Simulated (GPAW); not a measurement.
Worked example: self-consistent single point of Li3Rh (Fm-3m, 4 atoms in the cell) in GPAW.

Level of theory: PBEsol, GPAW PAW datasets PBEsol (made by gpaw-setup) (plane waves; GPAW).

The change in words: lattice scaled by 0.98. Reference geometry:
```
Li3Rh
1.0
    0.00000     2.98141     2.98141
    2.98141     0.00000     2.98141
    2.98141     2.98141     0.00000
Li Rh
3 1
Cartesian
  1.49070   1.49070   1.49070
  4.47211   4.47211   4.47211
  2.98141   2.98141   2.98141
  0.00000   0.00000   0.00000
```

Reference input (self-consistent single point, DFT PBEsol, plane waves, GPAW PAW datasets PBEsol (made by gpaw-setup)): mode = pw; ecut = 600 eV; xc = PBEsol; kpts = 5 5 5; mesh shift (steps) = 0 0 0; occupations.name = fermi-dirac; occupations.width = 0.1 eV; nbands = -6; convergence.density = 1e-05 e/electron; convergence.energy = 1e-05 eV/electron; convergence.bands = -4; symmetry.symmorphic = false. This run's input differs from it in these lines:

```diff
@@ -5,5 +5,5 @@
 atoms = Atoms(['Li', 'Li', 'Li', 'Rh'],
-              cell=[[0.000000, 2.981410, 2.981410],
-                    [2.981410, 0.000000, 2.981410],
-                    [2.981410, 2.981410, 0.000000]],
+              cell=[[0.000000, 2.921782, 2.921782],
+                    [2.921782, 0.000000, 2.921782],
+                    [2.921782, 2.921782, 0.000000]],
               scaled_positions=[[0.250000, 0.250000, 0.250000],
```

Output (repeated stretches shortened):

```
     iter     time        total  log10-change:
                         energy   eigst   dens
iter:   1 --:--:--   -15.120335   +0.48
iter:   2 --:--:--   -14.444706   -1.22  -1.05
iter:   3 --:--:--   -13.951857   -1.10  -1.20
iter:   4 --:--:--   -13.966951   -2.23  -1.61
iter:   5 --:--:--   -14.023333   -1.78  -1.69
iter:   6 --:--:--   -14.029855   -2.41  -2.35
iter:   7 --:--:--   -14.029928   -3.03  -2.33
iter:   8 --:--:--   -14.027682   -3.32  -2.29
iter:   9 --:--:--   -14.026501   -3.44  -2.53
iter:  10 --:--:--   -14.026564   -4.29  -3.08
iter:  11 --:--:--   -14.026590c  -4.72  -3.10
iter:  12 --:--:--   -14.026930   -3.78  -3.13
iter:  13 --:--:--   -14.026717   -4.61  -3.21
iter:  14 --:--:--   -14.026730   -5.94  -3.55
iter:  15 --:--:--   -14.026750c  -5.74  -3.79
iter:  16 --:--:--   -14.026749c  -6.52  -3.99
iter:  17 --:--:--   -14.026741c  -6.38  -4.06
iter:  18 --:--:--   -14.026742c  -7.21  -4.54
iter:  19 --:--:--   -14.026740c  -7.79c -4.76
iter:  20 --:--:--   -14.026740c  -8.15c -5.11c
Converged after 20 iterations.

Dipole moment: (-0.000000, -0.000000, 0.000000) |e|*Ang

Energy contributions relative to reference atoms: (reference = -130672.769066)

Kinetic:         +9.166441
Potential:       -6.415802
External:        +0.000000
XC:             -16.600745
Entropy (-ST):   -0.018753
Local:           -0.167257
SIC:             +0.000000
--------------------------
Free energy:    -14.036116
Extrapolated:   -14.026740

Showing only first 2 kpts
 Kpt  Band  Eigenvalues  Occupancy
  0     7      2.80096    1.99964
  0     8      2.80096    1.99964
  0     9      9.42605    0.00000
  0    10      9.42605    0.00000

  1     7      2.40831    1.99999
  1     8      2.90990    1.99893
  1     9      7.53318    0.00000
  1    10      7.53318    0.00000

Fermi level: 3.66311

Gap: 0.670 eV
Transition (v -> c):
   [... lines left out ...]
Direct gap: 0.746 eV
   [... lines left out ...]
Transition at: (s=0, k=5, n=8, [0.40, 0.40, -0.40])
Energy (eV): -14.02674

Forces in eV/Ang:
  0 Li    0.00000    0.00000   -0.00000
  1 Li    0.00000    0.00000    0.00000
  2 Li    0.00000   -0.00000    0.00000
  3 Rh    0.00000   -0.00000   -0.00000

Stress tensor:
    -0.018725     0.000000    -0.000000
     0.000000    -0.018725     0.000000
    -0.000000     0.000000    -0.018725
Stress (GPa, Voigt): [-3. -3. -3.  0. -0.  0.]
```

The run converged in 20 iterations. GPAW prints stress with tension positive. Against the reference run the free energy goes up by 6.7 meV/atom, the pressure goes from -0.10 to 3.00 GPa and the gap on the mesh goes from 0.624 to 0.670 eV. These gaps are only upper bounds: the 5 5 5 mesh leaves out the zone-boundary points X and L, and between its points the gap may be smaller or closed, so they don't show that Li3Rh is a semiconductor.

The starting cell comes from a database of computed structures (which also holds hypothetical and non-ambient phases and stackings), without a prior relaxation at this level. For this run, on top of that: lattice scaled by 0.98. With a pressure of about 3 GPa the cell is away from its equilibrium volume at this level.
